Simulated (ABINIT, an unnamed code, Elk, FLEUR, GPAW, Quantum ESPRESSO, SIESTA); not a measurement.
# Code comparison for Co (P6_3/mmc, 2 atoms in the cell)

Self-consistent single point.

```yaml
crystal:
  lattice:
    - [1.25500, -2.17372, 0.00000]
    - [1.25500, 2.17372, 0.00000]
    - [0.00000, 0.00000, 4.07000]
  atoms:
    - { symbol: Co, position: [0.33333, 0.66667, 0.25000], spin: 2.0 }
    - { symbol: Co, position: [0.66667, 0.33333, 0.75000], spin: 2.0 }
```
(The spins are starting values, not results.)

All programs got the same cell, k-point mesh and kind of occupations, and the same starting moments, except that Elk got a starting magnetic field on each atom instead (in the unnamed code's words: kpoints.mp_grid.grid = 13 13 7; magnetization.spin_polarized = true; scf.occupations.method = fermi_dirac; scf.occupations.width = 0.136 eV); potentials, basis and cutoffs are each program's usual ones.

```json
[
 {"code": "GPAW", "model": "PBE, GPAW PAW datasets PBE (gpaw-data 1.0.1)", "pressure (GPa)": "-3.37", "size of the net moment (μB/atom)": "1.61", "k-points": "84", "cutoff": "800 eV"},
 {"code": "SIESTA", "model": "GGA PBE, numerical atomic orbitals DZP, PseudoDojo PBE standard norm-conserving potentials (rewritten from UPF to PSML)", "pressure (GPa)": "-13.40", "size of the net moment (μB/atom)": "1.63", "k-points": "592", "cutoff": "grid 400 Ry"},
 {"code": "ABINIT", "model": "PBE, norm-conserving pseudopotentials (PseudoDojo nc-sr-05 PBE standard)", "pressure (GPa)": "-4.01", "size of the net moment (μB/atom)": "1.63", "k-points": "84", "cutoff": "48 Ha"},
 {"code": "Quantum ESPRESSO", "model": "PBE, PSlibrary PAW (PBE) pseudopotentials", "pressure (GPa)": "-5.40", "size of the net moment (μB/atom)": "1.61", "k-points": "84", "cutoff": "50 Ry"},
 {"code": "unnamed code", "model": "PBE, default PAW files", "pressure (GPa)": "-4.41", "size of the net moment (μB/atom)": "1.61", "k-points": "84", "cutoff": "default"},
 {"code": "Elk", "model": "PBE, all-electron FP-LAPW, Elk's shipped species files, default APW+lo basis", "pressure (GPa)": "–", "size of the net moment (μB/atom)": "0.00", "k-points": "84", "cutoff": "default"},
 {"code": "FLEUR", "model": "PBE, all-electron FLAPW (FLEUR), scalar-relativistic valence", "pressure (GPa)": "–", "size of the net moment (μB/atom)": "1.61", "k-points": "84", "cutoff": "Kmax 3.6 1/bohr"}
]
```

A dash marks a value that a program does not give, or that is left out as unsure.

The net moments differ, which can mean other magnetic states; other values may part for that reason too.

The spread over the programs that give each value: pressure within 10.03 GPa; size of the net moment within 1.63 μB/atom.

The starting cell has typed, rounded lattice constants, without a prior relaxation at this level. On the unnamed code's run: The magnetic order is the one reached from the typed start; others were not searched systematically. In the base run, with a pressure of about -4 GPa the cell is away from its equilibrium volume at this level.

**Question.** Why do the programs differ, and what cannot be compared?

**Answer.** Elk's run lost its magnetism on the way to self-consistency and ended in a non-magnetic state, while the other six are ferromagnetic with 1.61 to 1.63 μB/atom. Hcp cobalt is a ferromagnet, so Elk's zero moment is a wrong state and not an effect of its basis, and its run cannot be compared with the others. The remaining differences can come from the potentials, where these differ, and from what each basis and cutoff leave unconverged. The valence holds different numbers of electrons (GPAW 18, SIESTA 34, ABINIT 34, Quantum ESPRESSO 18, the unnamed code 34, FLEUR 30). The zero of total energies and Fermi levels follows the potentials and each program's conventions, so they are not compared here. SIESTA uses small atom-centred bases, whose incompleteness enters pressures, forces and empty levels differently from a plane-wave cutoff. Elk and FLEUR treat all electrons, but the usual bases taken here (sphere radii, linearisation, local orbitals, empty states) were not tested for convergence, so the values are no reference for the others. The unnamed code's pressure is given at a fixed set of plane waves, as the other plane-wave codes print theirs; with its correction for the finite basis it is -4.23 GPa. Site moments depend on each program's spheres or projections; the total moment of the cell does not. The programs reduce the same mesh by symmetry to different extents, which changes the work and not the result. In the pressure, SIESTA (by 9.19) and Quantum ESPRESSO (by 1.19) lie more than 1 GPa from the median of the plane-wave programs.

Keys are those of the unnamed code.
